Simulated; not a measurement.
Unnamed-code run on Hf3N4 (I-43d, 14 atoms in the cell): self-consistent single point.

Method of the run: PBE, PAW files (plane waves; the unnamed code).

```
CELL_PARAMETERS angstrom
     -3.29275     3.29275     3.29275
      3.29275    -3.29275     3.29275
      3.29275     3.29275    -3.29275
ATOMIC_POSITIONS crystal
  Hf 0.87500 0.25000 0.12500
  Hf 0.75000 0.37500 0.62500
  Hf 0.62500 0.75000 0.37500
  Hf 0.25000 0.12500 0.87500
  Hf 0.12500 0.87500 0.25000
  Hf 0.37500 0.62500 0.75000
  N  0.50000 0.00000 0.63366
  N  0.00000 0.13366 0.50000
  N  0.86634 0.86634 0.86634
  N  0.13366 0.50000 0.00000
  N  0.00000 0.63366 0.50000
  N  0.50000 0.00000 0.13366
  N  0.63366 0.50000 0.00000
  N  0.36634 0.36634 0.36634
```

Reference input (self-consistent single point, DFT, PBE0, plane waves, PAW files made with PBE): basis.ecutwfc = 420 eV; kpoints.mp_grid.grid = 3 3 3; hamiltonian.xc = pbe0; hamiltonian.pseudopotentials = {kind: paw} (the program's default PAW files); scf.occupations.method = fixed. This run's input differs from it in these lines:

Unnamed-code input:
```diff
@@ -25,3 +25,3 @@
 hamiltonian:
-  xc: pbe0
+  xc: pbe
   pseudopotentials: { paw: { folder: ./paw }, kind: paw }
```

Log, with long lists cut:

```
SCF iter   1: F=—  HF=-97427.237019 eV  |F-HF|=—  |Δ(HF+E_count)|=         —  Δρ=7.70e-2  dr2=7.34e0  ethr=3.10e-3  ⟨swp⟩=4.5  Hψ=1229  notcnv=0  defer=63
all-band conjugate gradients solve this SCF's bands
preconditioner: auto → Resta (q_TF=auto, 2.876 Å⁻¹)
SCF iter   2: F=—  HF=-97425.827418 eV  |F-HF|=—  |Δ(HF+E_count)|=    1.41e0  Δρ=3.72e-2  dr2=8.53e-1  ethr=3.10e-3  ⟨swp⟩=2.0  Hψ=828  notcnv=0  defer=65
   [... lines left out ...]
SCF iter   6: F=—  HF=-97425.797882 eV  |F-HF|=—  |Δ(HF+E_count)|=   1.37e-3  Δρ=2.43e-4  dr2=5.61e-5  ethr=1.07e-6  ⟨swp⟩=2.0  Hψ=812  notcnv=0  defer=71
SCF iter   7: F=—  HF=-97425.797892 eV  |F-HF|=—  |Δ(HF+E_count)|=   9.99e-6  Δρ=7.37e-5  dr2=7.00e-6  ethr=2.86e-8  ⟨swp⟩=2.0  Hψ=864  notcnv=0  defer=61
SCF iter   8: F=—  HF=-97425.797893 eV  |F-HF|=—  |Δ(HF+E_count)|=   9.65e-7  Δρ=2.10e-5  dr2=6.58e-7  ethr=3.57e-9  ⟨swp⟩=2.0  Hψ=800  notcnv=0  defer=61
SCF iter   9: F=-97425.797893 eV  HF=-97425.797893 eV  |F-HF|=2.82e-8  |Δ(HF+E_count)|=   2.97e-9  Δρ=3.71e-6  dr2=1.61e-8  ethr=5.10e-11  ⟨swp⟩=12.2  Hψ=2644  notcnv=0
SCF 1 converged in 9 iterations: F = -97425.797893 eV  dr2 = 1.61e-8
Free energy (F): -97425.797893 eV
Internal energy: -97425.797893 eV  (E = F + TS)
E sigma→0 (E₀):  -97425.797893 eV
Fermi energy:    20.906537 eV
--- Forces (eV/Å), atoms counted from 1 ---
  atom   1  Hf     0.00000000    -0.00000000     0.00000000
  atom   2  Hf     0.00000000     0.00000000    -0.00000000
  atom   3  Hf     0.00000000     0.00000000     0.00000000
  atom   4  Hf    -0.00000000     0.00000000    -0.00000000
  atom   5  Hf     0.00000000     0.00000000     0.00000000
  atom   6  Hf     0.00000000     0.00000000     0.00000000
  atom   7  N      0.23936690     0.23936690    -0.23936690
  atom   8  N      0.23936690    -0.23936690     0.23936690
  atom   9  N     -0.23936690    -0.23936690    -0.23936690
   [... lines left out ...]
  atom  14  N     -0.23936690    -0.23936690    -0.23936690
--- Stress (GPa, compression-positive) ---
       20.691541      -0.000000      -0.000000
       -0.000000      20.691541      -0.000000
       -0.000000       0.000000      20.691541
  P = ⅓ Tr σ = 20.6915 GPa (206.915 kbar)
  The stress holds the Pulay correction. Without it, at fixed plane waves, as pw.x and ABINIT print it: P = 20.2653 GPa
```

The run converged in 9 iterations. Against the reference run the pressure goes from 15.91 to 20.69 GPa, the largest force goes from 0.289 to 0.415 eV/Å and the gap on the mesh goes from 2.620 to 0.970 eV.

The starting cell comes from a database of computed structures (which also holds hypothetical and non-ambient phases and stackings), without a prior relaxation at this level. Its lattice was rescaled by a random factor within 2.5 % of one. Spin-orbit coupling is off. With a pressure of about 21 GPa the cell is away from its equilibrium volume at this level. The unnamed code's pressure includes its estimate of the finite-basis (Pulay) stress.
